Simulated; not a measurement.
# By hand: energy of the reaction between neutral defects in AlN (wurtzite, P6₃mc)

This concerns the energy of the reaction between neutral defects in AlN (wurtzite, P6₃mc). Reaction: cell B + Al (fcc) → cell A. Negative: the products are lower in energy.

A: a supercell of 72 sites of AlN (wurtzite, P6₃mc) with two empty Al sites amid 4 N; two empty N sites amid 4 Al; two times Al off the lattice sites (4 N at 1.86–2.23 Å); N off the lattice sites (4 Al at 1.86–2.12 Å and 1 In at 2.30 Å); N off the lattice sites (4 Al at 1.87–2.12 Å and 1 In at 2.30 Å) and more; the closest two of these centres are 0.8 Å apart, the farthest 4.7 Å; in sum one Al more than cell B, so the empty sites and off-site atoms listed come from atoms pushed aside around the added Al, not from separate defects; an odd number of electrons; spin state with PBE: net moment 1.0 μB a cell.

B: a supercell of 72 sites of AlN (wurtzite, P6₃mc) with In on an Al site (4 N at 2.10–2.13 Å); spin state with PBE: run without spin.

The program with PAW potentials; structures come from PBE relaxations, nuclei static, no net charge. The program runs with its default PAW set. Other levels take these structures. The lattices are those relaxed with PBE, so at other levels the solids can be strained. Larger cells are relaxed from a start prepared with the learned potential CHGNet, on a coarser mesh till forces fall under 0.03 eV/Å, which some starts already meet. A dispersion term (D3(BJ), or D4 for r2SCAN) was computed beside these levels and is taken off wherever the name lacks it. The PAW files were made for PBE and serve at the other functionals too. Space groups of crystals are read within 0.01 Å. The runs are scalar-relativistic, without spin-orbit coupling. Spin states are those reached from the starting moments, not proven ground states. Cell B has symmetry P3m1 within 0.02 Å and got no random move, so less symmetric positions, which may lie lower, weren't tried.

Total energies of the cells in eV, at zero smearing width. They compare only within one column; the weights balance every element.

```json
[
 {"cell": "A: AlN:2 Al_i + In_i + 2 N_i + 2 V_Al + 2 V_N", "atoms": "73", "weight": "+1", "r2SCAN": "-39024.68105"},
 {"cell": "B: AlN:In_Al", "atoms": "72", "weight": "−1", "r2SCAN": "-38493.09684"},
 {"cell": "Al (fcc)", "atoms": "1", "weight": "−1", "r2SCAN": "-540.40590"}
]
```

r2SCAN: (-39024.68105) − (-38493.09684) − (-540.40590) = 8.822 eV.

What follows from the r2SCAN value: Per mole of the reaction as written, 8.822 eV × 96.485 = 851.2 kJ.
